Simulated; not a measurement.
Input and output of a self-consistent single point for Pt₃Ti (P1, 4 atoms in the cell) (unnamed code).

Method of the run: PBE with spin-orbit coupling, PAW files (plane waves; the unnamed code).

```xyz
4
Lattice="3.9200 0.0000 0.0000 0.0000 3.9200 0.0000 0.0000 0.0000 3.9200" Properties=species:S:1:pos:R:3 pbc="T T T"
Ti    -0.0247     0.0539     0.0502
Pt     0.0401     1.9149     1.9288
Pt     1.9144     0.0402     1.9319
Pt     1.9903     1.9110     0.0092
```

Reference input (self-consistent single point, DFT, PBE, plane waves, PAW files): kpoints.mp_grid.grid = 5 5 5; hamiltonian.xc = pbe; hamiltonian.pseudopotentials = {kind: paw} (the program's default PAW files); scf.occupations.method = gaussian; scf.occupations.width = 0.0073 Ry. This run's input differs from it in these lines:

Unnamed-code input:
```diff
@@ -17,3 +17,6 @@
     paw: { folder: ./paw }
-    kind: paw
+    kind: paw_fr
+magnetization:
+  noncollinear: true
+  spin_orbit: true
 scf:
```

Log, with long lists cut:

```
SCF iter   1: F=—  HF=-40193.641917 eV  |F-HF|=—  |Δ(HF+E_count)|=         —  Δρ=4.08e-1  dr2=1.90e2  dr2_m=0.00e0 (ungated)  ethr=3.10e-3  |M|=0.00e0 ∫|m|=0.00e0 μB  |m|>n=0.0e0 m-floor=0.0e0 τ_xc=0.0e0  β_m=0.30  ⟨swp⟩=6.3  Hψ=21845  notcnv=0  defer=3
all-band conjugate gradients solve this SCF's bands
preconditioner: auto → Kerker (q_TF=auto, 2.770 Å⁻¹)
spin=Noncollinear: Kerker preconditioning applied to the charge; magnetization (m_x, m_y, m_z) channels mix plain (no charge-response kernel on spin).
   [... lines left out ...]
SCF iter  11: F=—  HF=-40181.097130 eV  |F-HF|=—  |Δ(HF+E_count)|=   3.25e-6  Δρ=5.54e-5  dr2=3.37e-6  dr2_m=0.00e0 (ungated)  ethr=7.45e-8  |M|=0.00e0 ∫|m|=0.00e0 μB  |m|>n=0.0e0 m-floor=0.0e0 τ_xc=0.0e0  β_m=0.97  ⟨swp⟩=1.5  Hψ=4950  notcnv=0  defer=292
SCF iter  12: F=-40181.097130 eV  HF=-40181.097130 eV  |F-HF|=2.29e-9  |Δ(HF+E_count)|=   2.00e-7  Δρ=2.13e-6  dr2=3.97e-9  dr2_m=0.00e0 (ungated)  ethr=1.52e-10  |M|=0.00e0 ∫|m|=0.00e0 μB  |m|>n=0.0e0 m-floor=0.0e0 τ_xc=0.0e0  ⟨swp⟩=9.1  Hψ=20434  notcnv=0
SCF 1 converged in 12 iterations: F = -40181.097130 eV  dr2 = 3.97e-9
Magnetization: |M| = 0.0000 μB,  M = (+0.0000, +0.0000, +0.0000) μB
Absolute magnetization: 0.0000 μB (∫|m|)
  site 0: m = (+0.0000, +0.0000, +0.0000) μB, |m| = 0.0000 μB  (R = 1.09 Å)
  site 1: m = (+0.0000, +0.0000, +0.0000) μB, |m| = 0.0000 μB  (R = 1.09 Å)
  site 2: m = (+0.0000, +0.0000, +0.0000) μB, |m| = 0.0000 μB  (R = 1.09 Å)
  site 3: m = (+0.0000, +0.0000, +0.0000) μB, |m| = 0.0000 μB  (R = 1.10 Å)
Free energy (F): -40181.097130 eV
Internal energy: -40181.089600 eV  (E = F + TS)
E sigma→0 (E₀):  -40181.093365 eV
Entropy (-TS):   -0.007531 eV (-1.883 meV/atom)
Fermi energy:    22.175710 eV
--- Forces (eV/Å), atoms counted from 1 ---
  atom   1  Ti     0.13023054    -0.43601038    -0.37110323
  atom   2  Pt    -0.74903617     0.83831955     0.43572161
   [... lines left out ...]
  atom   4  Pt    -0.03442636     0.82504181    -0.49154228
--- Stress (GPa, compression-positive) ---
        6.846138      -1.234500      -0.062973
       -1.234500       6.977334       0.035726
       -0.062973       0.035726       6.133101
  P = ⅓ Tr σ = 6.6522 GPa (66.522 kbar)
  The stress holds the Pulay correction. Without it, at fixed plane waves, as pw.x and ABINIT print it: P = 6.4043 GPa
```

The run converged in 12 iterations. Against the reference run the pressure goes from 7.04 to 6.65 GPa and the largest force hardly changes (1.460 to 1.454 eV/Å).

The starting cell has typed, rounded lattice constants, without a prior relaxation at this level. Its atoms were displaced at random from the sites of space group no. 221. With a pressure of about 7 GPa the cell is away from its equilibrium volume at this level. Forces in this geometry exceed 1 eV/Å. The unnamed code's pressure includes its estimate of the finite-basis (Pulay) stress.

Cost on one core of a shared machine: roughly 90 s.
